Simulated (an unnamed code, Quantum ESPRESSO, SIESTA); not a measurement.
One structure in several programs: AgO (F-43m, 2 atoms in the cell)

Self-consistent single point, without spin polarisation (the cell has an odd number of electrons, and a magnetic state was not tried).

```
CELL_PARAMETERS angstrom
      0.00000     2.53352     2.53352
      2.53352     0.00000     2.53352
      2.53352     2.53352     0.00000
ATOMIC_POSITIONS crystal
  Ag 0.00000 0.00000 0.00000
  O  0.25000 0.25000 0.25000
```

Shared settings, as the unnamed code writes them: kpoints.mp_grid.grid = 15 15 15; scf.occupations.method = fermi_dirac; scf.occupations.width = 0.0073 Ry. Potentials and cutoffs stand in the table.

```tsv
code	model	pressure (GPa)	cutoff
Quantum ESPRESSO	LDA (PZ), GBRV 1.5 ultrasoft (LDA) pseudopotentials	-10.86	40 Ry
unnamed code	LDA (PW92), PAW files made with PBE	-10.68	default
SIESTA	LDA PW92, numerical atomic orbitals DZP, PseudoDojo LDA standard norm-conserving potentials (rewritten from UPF to PSML)	-9.22	grid 350 Ry
```

The spread over the programs that give each value: pressure within 1.64 GPa.

SIESTA uses small atom-centred bases, whose incompleteness enters pressures, forces and empty levels differently from a plane-wave cutoff. The unnamed code's pressure is given at a fixed set of plane waves, as the other plane-wave codes print theirs; with its correction for the finite basis it is -10.30 GPa (the shift of 0.37 GPa shows how far the cutoff is from converged). The same LDA comes in different parametrisations, which differ slightly. In the pressure, SIESTA (by 1.55) lies more than 1 GPa from the median of the plane-wave programs.

This zinc-blende cell is hypothetical: real AgO has another structure, with Ag(I) and Ag(III) on different sites. The cell comes from a database of computed structures, without a prior relaxation at this level.

Left out of this page: GPAW and FLEUR (not drawn, or without a comparable value).

Keys are those of the unnamed code.
